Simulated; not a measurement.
Start from Si in the diamond structure (space group Fd-3m, No. 227; a = 5.402 Å).

Level of theory: plane-wave PAW DFT at the LDA level (unnamed code 420 eV), no spin-orbit coupling.

Before the change:

| Property | Result |
|---|---|
| Hole mass (three bands degenerate at Γ, along [100]) | 0.17, 0.26, 0.26 mₑ (at Γ) |
| Lattice parameter a | 5.402 Å |
| Band gap | 0.45 eV |

The change: a hydrostatic pressure of 22.5 GPa.

Question: What does the calculation give for the hole mass after the change?

Answer: The hole mass (degenerate bands, along [100]) becomes 0.23, 0.23, 0.24 mₑ (at Γ) (base: 0.17, 0.26, 0.26 mₑ (at Γ)).

Question: What does the calculation give for the lattice parameter a after the change?

Answer: The lattice parameter a shrinks by 0.290 Å to 5.112 Å.

Question: What does the calculation give for the band gap after the change?

Answer: The band gap shrinks by 0.34 eV, from 0.45 eV to 0.11 eV.

Load acts through the strain it causes; cell and atoms are relaxed under it. Masses are band curvatures over ±0.01 Å⁻¹ around the edge. Whether these cells are dynamically stable was not tested. Measured, Si leaves this structure (for the β-tin structure) near 12 GPa (room temperature; as listed in arXiv:1906.07825). A zero or small gap of Si under pressure 22.5 GPa can be the functional's error rather than a property of the material.
